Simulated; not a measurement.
Consider Pd in the fcc (Cu type) structure (space group Fm-3m, No. 225; a = 3.8777 Å; relaxed with 0.1 eV smearing). Axes: x, y, z lie along the cube axes.

Method: DFT with PBEsol, PAW potentials and a 420 eV plane-wave cutoff, no spin-orbit coupling.

For the base:

The shortest interatomic distance is 2.742 Å.

The change: the cell is compressed by 2.50 % along z with no lateral relaxation, atoms relaxed at fixed cell.

Question: What happens to the stress?

Answer: The stress (xx, yy, zz, yz, xz, xy; compression positive) is (5.0, 5.0, 6.7, 0.0, 0.0, 0.0) GPa.

Question: What happens to the shortest interatomic distance?

Answer: The shortest interatomic distance falls by 0.034 Å to 2.708 Å.

The cells carry an imposed strain or load. No phonon test of stability was made. The final runs are not spin-polarised.
